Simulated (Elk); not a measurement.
**Worked example: self-consistent single point of ZrC (I4mm, 2 atoms in the cell) in Elk**

Method: Elk with PBE, all-electron FP-LAPW, Elk's shipped species files, APW+lo basis with extra local orbitals.

Input as run:

```
tasks
  0

xctype
  20

rgkmax
  8.0

gmaxvr
  16.0

nxlo
  2

lorbcnd
  .true.

lmaxi
  3

stype
  3

swidth
  0.00367493

scale
  6.299160297

avec
    0.0000000000    0.7071067812    0.7071067812
    0.7071067812    0.0000000000    0.7071067812
    0.7071067812    0.7071067812    0.0000000000

atoms
  2   : nspecies
  'Zr.in'   : spfname
  1   : natoms; atposl, bfcmt below
  0.0106060000  0.0106060000  -0.0106060000    0.0 0.0 0.0
  'C.in'   : spfname
  1   : natoms; atposl, bfcmt below
  0.5000000000  0.5000000000  0.5000000000    0.0 0.0 0.0

ngridk
  6 6 6
```

Output (repeated stretches shortened):

```
│ Elk code version 10.2.4 │

All units are atomic (Hartree, Bohr, etc.)

│ Ground-state run starting from atomic densities │

Lattice vectors :
   0.000000000       4.454178962       4.454178962
   4.454178962       0.000000000       4.454178962
   4.454178962       4.454178962       0.000000000

Unit cell volume      :    176.7392398
Brillouin zone volume :    1.403481274

Muffin-tin inner radius fraction :   0.1000000000E-01

Nuclei treated as point charges

Species :    1 (Zr)
 parameters loaded from : Zr.in
 name : zirconium
 nuclear charge    :   -40.00000000
 electronic charge :    40.00000000
 atomic mass :    166291.1791
 muffin-tin radius :    2.546639088
 number of radial points in muffin-tin :    597
 atomic positions (lattice), magnetic fields (Cartesian) :
   1 :   0.00000000  0.00000000  0.00000000    0.00000000  0.00000000  0.00000000

Species :    2 (C)
 parameters loaded from : C.in
 name : carbon
 nuclear charge    :   -6.000000000
 electronic charge :    6.000000000
 atomic mass :    21894.16672
 muffin-tin radius :    1.763057830
 number of radial points in muffin-tin :    297
 atomic positions (lattice), magnetic fields (Cartesian) :
   1 :   0.48939400  0.48939400  0.51060600    0.00000000  0.00000000  0.00000000

Total number of atoms per unit cell :    2

Spin treatment :
 spin-unpolarised

Number of Bravais lattice symmetries :   48
Number of crystal symmetries         :    8
Crystal has no inversion symmetry
Complex Hermitian eigensolver will be used

k-point grid :      6     6     6
k-point offset :    0.000000000       0.000000000       0.000000000
k-point set is reduced with full crystal symmetry group
Total number of k-points :       48

Muffin-tin radius times maximum |G+k| :    8.000000000
 using average radius
Maximum |G+k| for APW functions       :    3.712558053
Maximum (1/2)|G+k|²                   :    6.891543650
Maximum |G| for potential and density :    16.00000000
 potential will be trimmed for |G| > 2 gkmax
Constant for pseudocharge density :   10
Radial integration step length :    4

G-vector grid sizes :     35    35    35
Number of G-vectors :    12051

Maximum angular momentum used for
 APW functions                      :    8
 outer part of muffin-tin           :    6
 inner part of muffin-tin           :    3

Total nuclear charge    :   -46.00000000
Total core charge       :    30.00000000
Total valence charge    :    16.00000000
Total excess charge     :    0.000000000
Total electronic charge :    46.00000000

Effective Wigner radius, rₛ :   0.9716179150

Number of empty states         :    8
Total number of valence states :   16
Total number of core states    :   30

Conduction state local-orbitals added automatically
Total number of local-orbitals :  144

Exchange-correlation functional :     20     0     0
 Perdew-Burke-Ernzerhof, Phys. Rev. Lett. 77, 3865 (1996)
 gradient requirement :    1
 generalised gradient approximation (GGA)

Smearing type :    3
 Fermi-Dirac
Smearing width :   0.3674930000E-02
Effective electronic temperature (K) :    1160.451112

Mixing type :    3
 Broyden mixing, J. Phys. A: Math. Gen. 17, L317 (1984)

Kohn-Sham potential initialised from atomic data

│ Self-consistent loop started │
│ Loop number : 1 │
 total energy                :     -3636.98913951
│ Loop number : 2 │
 total energy                :     -3637.15137696
RMS change in Kohn-Sham potential (target) :    2.116837361     (  0.1000000000E-05)
Absolute change in total energy (target)   :   0.1622374497     (  0.1000000000E-03)
│ Loop number : 3 │
 total energy                :     -3637.01885172
RMS change in Kohn-Sham potential (target) :    2.084871845     (  0.1000000000E-05)
Absolute change in total energy (target)   :   0.9196587384E-01 (  0.1000000000E-03)
│ Loop number : 4 │
 total energy                :     -3637.37449044
RMS change in Kohn-Sham potential (target) :    1.045576554     (  0.1000000000E-05)
Absolute change in total energy (target)   :   0.3326472548     (  0.1000000000E-03)
│ Loop number : 5 │
 total energy                :     -3637.51824171
RMS change in Kohn-Sham potential (target) :   0.3473063306     (  0.1000000000E-05)
Absolute change in total energy (target)   :   0.2269130814     (  0.1000000000E-03)
│ Loop number : 6 │
 total energy                :     -3637.56651115
RMS change in Kohn-Sham potential (target) :   0.8712176308E-01 (  0.1000000000E-05)
Absolute change in total energy (target)   :   0.1049977063     (  0.1000000000E-03)
│ Loop number : 7 │
 total energy                :     -3637.55382227
RMS change in Kohn-Sham potential (target) :   0.9238568133E-02 (  0.1000000000E-05)
Absolute change in total energy (target)   :   0.1356055381E-01 (  0.1000000000E-03)
│ Loop number : 8 │
 total energy                :     -3637.50677121
RMS change in Kohn-Sham potential (target) :   0.6053062872E-02 (  0.1000000000E-05)
Absolute change in total energy (target)   :   0.4366092522E-01 (  0.1000000000E-03)
│ Loop number : 9 │
 total energy                :     -3637.50860329
RMS change in Kohn-Sham potential (target) :   0.7328890079E-02 (  0.1000000000E-05)
Absolute change in total energy (target)   :   0.9083153511E-02 (  0.1000000000E-03)
│ Loop number : 10 │
 total energy                :     -3637.49291432
RMS change in Kohn-Sham potential (target) :   0.4032653682E-02 (  0.1000000000E-05)
Absolute change in total energy (target)   :   0.1795975202E-01 (  0.1000000000E-03)
│ Loop number : 11 │
 total energy                :     -3637.47707386
RMS change in Kohn-Sham potential (target) :   0.1185169955E-02 (  0.1000000000E-05)
Absolute change in total energy (target)   :   0.2033040746E-01 (  0.1000000000E-03)
│ Loop number : 12 │
 total energy                :     -3637.47031644
RMS change in Kohn-Sham potential (target) :   0.1047899177E-03 (  0.1000000000E-05)
Absolute change in total energy (target)   :   0.1184001905E-01 (  0.1000000000E-03)
│ Loop number : 13 │
 total energy                :     -3637.46925664
RMS change in Kohn-Sham potential (target) :   0.1296086370E-04 (  0.1000000000E-05)
Absolute change in total energy (target)   :   0.4019803691E-02 (  0.1000000000E-03)
│ Loop number : 14 │
 total energy                :     -3637.46895142
RMS change in Kohn-Sham potential (target) :   0.1024404123E-04 (  0.1000000000E-05)
Absolute change in total energy (target)   :   0.1310168283E-02 (  0.1000000000E-03)
│ Loop number : 15 │
 total energy                :     -3637.46886321
RMS change in Kohn-Sham potential (target) :   0.3817952503E-05 (  0.1000000000E-05)
Absolute change in total energy (target)   :   0.4157566286E-03 (  0.1000000000E-03)
│ Loop number : 16 │
 total energy                :     -3637.46882560
RMS change in Kohn-Sham potential (target) :   0.3385965616E-06 (  0.1000000000E-05)
Absolute change in total energy (target)   :   0.1415447146E-03 (  0.1000000000E-03)
│ Loop number : 17 │
 total energy                :     -3637.46883232
RMS change in Kohn-Sham potential (target) :   0.2754414078E-06 (  0.1000000000E-05)
Absolute change in total energy (target)   :   0.2866473460E-04 (  0.1000000000E-03)
Convergence targets achieved

│ Loop number : 18 │

Energies :
 Fermi                       :     0.397073678639
 sum of eigenvalues          :     -2145.53182716
 electron kinetic            :      3756.83686230
 core electron kinetic       :      3682.19064134
 Coulomb                     :     -7274.46404996
 Coulomb potential           :     -5746.39527724
 nuclear-nuclear             :     -368.400021836
 electron-nuclear            :     -8065.73277900
 Hartree                     :      1159.66875088
 Madelung                    :     -4401.26641133
 xc potential                :     -155.973412214
 exchange                    :     -117.593389339
 correlation                 :     -2.24780807681
 electron entropic           :    -0.446517346949E-03
 total energy                :     -3637.46883159

Density of states at Fermi energy :    9.666008699
 (states/Hartree/unit cell)

Estimated indirect band gap :   0.8590319109E-02
 from k-point     37 to k-point     46
Estimated direct band gap   :   0.1404252533E-01
 at k-point      7

Charges :
 core                        :    30.00000000
 valence                     :    16.00000000
 interstitial                :    2.917971234
 muffin-tins (core leakage)
  species :    1 (Zr)
   atom    1                 :    37.95831578     (  0.4236996688E-05)
  species :    2 (C)
   atom    1                 :    5.123712983     (  0.5046122545E-05)
 total in muffin-tins        :    43.08202877
 total calculated charge     :    46.00143858
 total charge                :    46.00000000
 error                       :   0.1438581545E-02

│ Self-consistent loop stopped │
```

The run converged in 18 iterations. The count includes the last loop, which Elk runs after its targets are met.

The starting cell has typed, rounded lattice constants, without a prior relaxation at this level. Its lattice was rescaled by up to half a per cent. One atom was moved a little off its site on purpose. Values depend on the basis (sphere radii, cutoffs, local orbitals), which need not be converged. The log's line on a gap gives a spacing of levels on this mesh, which the program prints for metals too.
